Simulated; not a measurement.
# CoSn with two functionals, tensor shear ε_xy = −0.46 %

The reference is CoSn (space group P6/mmm, No. 191; a = 5.2937 Å, c = 4.2347 Å; non-magnetic). Axes: x lies along a and z along c of the hexagonal cell.

(Cell as relaxed with PBE.)

Levels (PAW, earlier PAW set): PBE (420 eV, spin-orbit coupling left out); r2SCAN (500 eV, spin-orbit coupling left out).

Each level relaxes its own structure.

```csv
base,PBE,r2SCAN
volume per atom,17.13 Å³,16.60 Å³
lattice parameter a,5.294 Å,5.241 Å
band gap,zero,zero
```

Now apply this change: tensor shear ε_xy = −0.46 % (engineering shear γ = -0.0092), atoms relaxed at fixed cell.

```json
[
 {"quantity": "pressure (mean of the normal stresses, compression positive)", "PBE": "0.0 GPa", "r2SCAN": "0.0 GPa"},
 {"quantity": "shortest interatomic distance", "PBE": "2.610 Å", "r2SCAN": "2.582 Å"},
 {"quantity": "energy relative to the base (free energy F)", "PBE": "+0.3 meV/atom", "r2SCAN": "+0.3 meV/atom"}
]
```

PBE's shortest interatomic distance lies 0.028 Å above r2SCAN's (1.1 %); the two agree on the pressure and energy relative to the base. Neither level is exact; r2SCAN is the comparison here, not a measurement.

Without a gap, meshes like the base's 10×10×11 leave anisotropic stresses uncertain by several tenths of a GPa, and small strain energies with them. The cells carry an imposed strain or load. No phonon test of stability was made. Starting moments died away, wholly or in part, for the base; another magnetic solution may exist. The final runs are not spin-polarised.
